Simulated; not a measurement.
The reference is BeS in the zinc blende structure (space group F-43m, No. 216; a = 4.876 Å). Axes: x, y, z lie along the cube axes.

(Cell as relaxed with PBE.)

Levels (PAW, earlier PAW set): PBE (420 eV, no spin-orbit coupling); r2SCAN (500 eV, scalar-relativistic without spin-orbit coupling).

Each level relaxes its own structure.

```tsv
base	PBE	r2SCAN
volume per atom	14.49 Å³	14.42 Å³
lattice parameter a	4.876 Å	4.868 Å
band gap	3.15 eV	3.59 eV
```

One thing is altered: a pure shear with ε_xy = ε_yx = -0.0297, atoms relaxed at fixed cell.

```csv
quantity,PBE,r2SCAN
energy relative to the base (free energy F),+13 meV/atom,+14 meV/atom
"stress (xx, yy, zz, yz, xz, xy; compression positive)","(0.32, 0.32, -0.02, 0.00, 0.00, 4.91) GPa","(0.35, 0.35, -0.03, 0.00, 0.00, 5.21) GPa"
shift of the gap caused by the change,-0.34 eV,-0.36 eV
```

PBE's energy relative to the base lies 0.7 meV/atom below r2SCAN's; PBE's shift of the gap caused by the change lies 0.02 eV above r2SCAN's. Neither level is exact; r2SCAN is the comparison here, not a measurement.

The cells carry an imposed strain or load. Whether these cells are dynamically stable was not tested.
